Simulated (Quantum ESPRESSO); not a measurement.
How a calculation on FeS2 (Pa-3, 12 atoms in the cell) responds to its settings

```
FeS2
1.0
    5.28187     0.00000     0.00000
    0.00000     5.28187     0.00000
    0.00000     0.00000     5.28187
Fe S
4 8
Direct
  0.00000   0.50000   0.50000
  0.50000   0.50000   0.00000
  0.50000   0.00000   0.50000
  0.00000   0.00000   0.00000
  0.38538   0.11462   0.88538
  0.61462   0.88538   0.11462
  0.11462   0.88538   0.38538
  0.88538   0.11462   0.61462
  0.88538   0.38538   0.11462
  0.11462   0.61462   0.88538
  0.61462   0.61462   0.61462
  0.38538   0.38538   0.38538
```

Base run A: LDA (PW92), PseudoDojo standard norm-conserving (LDA) pseudopotentials (Quantum ESPRESSO), self-consistent single point.

Its settings: ecutwfc = 90 Ry; occupations = smearing; smearing = fd; degauss = 0.0036749 Ry; potentials = {Fe: Fe.upf, S: S.upf}; K_POINTS = automatic 3 3 3 0 0 0; conv_thr = 1e-10 Ry.

The starting cell comes from a database of computed structures (which also holds hypothetical and non-ambient phases and stackings), without a prior relaxation at this level. Its lattice was rescaled by a random factor within 2.5 % of one.

ΔF is the free energy per atom less that of run A. 

```
run       degauss  ΔF (meV/atom)  pressure (GPa)  largest force (eV/Å)  TS (meV/atom)
---  ------------  -------------  --------------  --------------------  -------------
A    0.0036749 Ry           0.00            0.56                 0.783            0.0
B    0.0018375 Ry           0.01            0.56                 0.782            0.0
C       0.0147 Ry           -4.3            0.81                 0.853           17.1
D     0.036749 Ry         -131.0            6.72                 0.855          404.9
E     0.058799 Ry         -482.1           15.59                 0.842         1199.8
```

Run C against A: The free energy goes down by 4.3 meV/atom, the pressure goes from 0.56 to 0.81 GPa and the largest force goes from 0.783 to 0.853 eV/Å.

Run E against A: The free energy falls by 482 meV/atom, the pressure goes from 0.56 to 15.59 GPa and the largest force goes from 0.783 to 0.842 eV/Å.

Run D against A: The free energy goes down by 131 meV/atom, the pressure goes from 0.56 to 6.72 GPa and the largest force goes from 0.783 to 0.855 eV/Å.
